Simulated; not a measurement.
## CaClF, pressure series

Start from CaClF (space group P4/nmm, No. 129; a = 3.867 Å, c = 6.874 Å).

Cell and atoms are relaxed at each pressure.

Computed with r2SCAN, no SOC.

Notes on the quantities. enthalpy: H = E + PV relative to the base's energy.

```csv
change,c/a ratio,electron mass,lattice parameter a,enthalpy
base,1.778,"1.1 mₑ along c, 0.54 mₑ across (at Γ)",3.867 Å,–
pressure −1 GPa,1.805,"1.1 mₑ along c, 0.56 mₑ across (at Γ)",3.875 Å,-0.11 eV/atom
pressure 0.3 GPa,1.774,"1.1 mₑ along c, 0.54 mₑ across (at Γ)",3.863 Å,+0.03 eV/atom
pressure 0.7 GPa,1.768,"1.0 mₑ along c, 0.54 mₑ across (at Γ)",3.858 Å,+0.07 eV/atom
pressure 1.5 GPa,1.762,"1.0 mₑ along k, 0.52 mₑ across (at Γ)",3.846 Å,+0.16 eV/atom
pressure 3 GPa,1.752,"0.98 mₑ along c, 0.51 mₑ across (at Γ)",3.825 Å,+0.31 eV/atom
pressure 5 GPa,1.746,"0.97 mₑ along c, 0.50 mₑ across (at Γ)",3.798 Å,+0.51 eV/atom
pressure 7.5 GPa,1.741,"0.92 mₑ along c, 0.48 mₑ across (at Γ)",3.765 Å,+0.76 eV/atom
pressure 10 GPa,1.740,"0.90 mₑ along c, 0.46 mₑ across (at Γ)",3.735 Å,+1.00 eV/atom
```

The levels and masses belong to the bands next to the band gap. Load acts through the strain it causes; cell and atoms are relaxed under it. Masses are band curvatures over ±0.01 Å⁻¹ around the edge. Along k means along the line from Γ to the band edge. Stability against distortions was not tested. Competing high-pressure phases were not computed.
